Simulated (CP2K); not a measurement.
```yaml
crystal:
  lattice:
    - [4.02081, 0.00000, 0.00000]
    - [2.01041, 3.48213, 0.00000]
    - [0.00000, 0.00000, 25.74523]
  atoms:
    - { symbol: Ge, position: [0.25000, 0.25000, 0.38842] }
    - { symbol: Ge, position: [0.25000, 0.25000, 0.48406] }
    - { symbol: Ge, position: [0.58333, 0.58333, 0.51594] }
    - { symbol: Ge, position: [0.58333, 0.58333, 0.61158] }
```

Method: PBE, GPW, DZVP-MOLOPT-SR-GTH basis, GTH-PBE potentials (GTH_POTENTIALS) (CP2K 2026.2).

The set-up and first iterations of a CP2K log for the (111) slab of Ge (cut from a parent of space group no. 227; 4 atoms in the cell; the cut goes through the bilayers, not between them, so each outer atom keeps one bond and has three dangling ones; run without spin polarisation):

```
 GLOBAL| Method name                                                        CP2K
 GLOBAL| Project name                                                         ge
 GLOBAL| Run type                                                   ENERGY_FORCE

 CELL| Volume [angstrom^3]:                                           360.458509
 CELL| Vector a [angstrom]:       4.021     0.000     0.000   |a| =     4.020814
 CELL| Vector b [angstrom]:       2.010     3.482     0.000   |b| =     4.020814
 CELL| Vector c [angstrom]:       0.000     0.000    25.745   |c| =    25.745225
 CELL| Angle (b,c), alpha [degree]:                                    90.000000
 CELL| Angle (a,c), beta  [degree]:                                    90.000000
 CELL| Angle (a,b), gamma [degree]:                                    60.000000
 CELL| Numerically orthorhombic:                                              NO
   [... lines left out ...]
 BRILLOUIN| Wavefunction type                                            COMPLEX
 BRILLOUIN| List of Kpoints [2 Pi/Bohr]                                        5
 BRILLOUIN| Number           Weight            X              Y              Z
 BRILLOUIN|     1           0.22222       -0.33333       -0.33333        0.00000
 BRILLOUIN|     2           0.22222       -0.33333        0.00000        0.00000
 BRILLOUIN|     3           0.22222       -0.33333        0.33333        0.00000
 BRILLOUIN|     4           0.22222        0.00000       -0.33333        0.00000
 BRILLOUIN|     5           0.11111        0.00000        0.00000        0.00000
 *******************************************************************************

 Extrapolation method: initial_guess

 Re-scaling the density matrix to get the right number of electrons
                  # Electrons              Trace(P)               Scaling factor
                           16                16.000                        1.000

 Number of electrons:                                                         16
 Number of occupied orbitals:                                                  8
 Number of molecular orbitals:                                                12

 Number of orbital functions:                                                 52
 Number of independent orbital functions:                                     52
 SCF WAVEFUNCTION OPTIMIZATION

  Step     Update method      Time    Convergence         Total energy    Change
     1 NoMix/Diag. 0.30E+00      -     0.44401164       -15.5420151327 -1.55E+01
     2 Broy./Diag. 0.30E+00      -     0.02654455       -15.5539738741 -1.20E-02
     3 Broy./Diag. 0.30E+00      -     0.08185511       -15.5125942092  4.14E-02
     4 Broy./Diag. 0.30E+00      -     0.14056422       -15.5922794105 -7.97E-02
     5 Broy./Diag. 0.30E+00      -     0.02346942       -15.5863941363  5.89E-03
     6 Broy./Diag. 0.30E+00      -     0.11381952       -15.5726668720  1.37E-02
```

Problem. Will this run converge, and how will it end?

Solution. The run ended unconverged after 100 iterations. It gives no final result for the task that was set. The log goes on:

```
   [... 90 lines left out ...]
    97 Broy./Diag. 0.30E+00      -     0.00076277       -15.5722955655 -1.95E-06
    98 Broy./Diag. 0.30E+00      -     0.00046897       -15.5722995557 -3.99E-06
    99 Broy./Diag. 0.30E+00      -     0.00268314       -15.5722988980  6.58E-07
   100 Broy./Diag. 0.30E+00      -     0.00310211       -15.5722927711  6.13E-06
  Leaving inner SCF loop after reaching   100 steps.

  Total dipole moment perpendicular to
  the slab [electrons-Angstroem]:              -0.0008005661

  Overlap energy of the core charge distribution:               0.00000001907275
  Self energy of the core charge distribution:                -33.43345680283001
  Core Hamiltonian energy:                                      7.60015389637343
  Hartree energy:                                              14.70102173825109
  Exchange-correlation energy:                                 -4.43974797667424
  Electronic entropic energy:                                  -0.00026356736556
  Fermi energy:                                                -0.07688366490278

  Total energy:                                               -15.57229277110251
  Total energy (extrapolated to T->0):                        -15.57216098741973

 *******************************************************************************
   [... lines left out ...]
 * /| |                                                                        *
 * / \                                                            qs_scf.F:702 *
 *******************************************************************************

 ===== Routine Calling Stack =====

            4 scf_env_do_scf
            3 qs_energies
            2 qs_forces
            1 CP2K
Abort(1) on node 0 (rank 0 in comm 0): application called MPI_Abort(MPI_COMM_WORLD, 1) - process 0
```

The starting cell has typed, rounded lattice constants, without a prior relaxation at this level. The slab is cut from that crystal, and its faces are unrelaxed. Its lattice was rescaled by up to half a per cent. Values carry the incompleteness of an atom-centred basis.

The run was DFT PBE, GPW, DZVP-MOLOPT-SR-GTH basis, GTH-PBE potentials (GTH_POTENTIALS). Main settings of its input:

- CUTOFF = 400 Ry
- REL_CUTOFF = 40 Ry
- SMEAR/METHOD = FERMI_DIRAC
- ELECTRONIC_TEMPERATURE = 116.05 K
- KPOINTS/SCHEME = MONKHORST-PACK 3 3 1
- XC_FUNCTIONAL = PBE
- Ge/BASIS_SET = DZVP-MOLOPT-SR-GTH
- Ge/POTENTIAL = GTH-PBE-q4
- SURFACE_DIPOLE_CORRECTION = T
- METHOD = GPW
- EPS_DEFAULT = 1e-10
- NGRIDS = 4
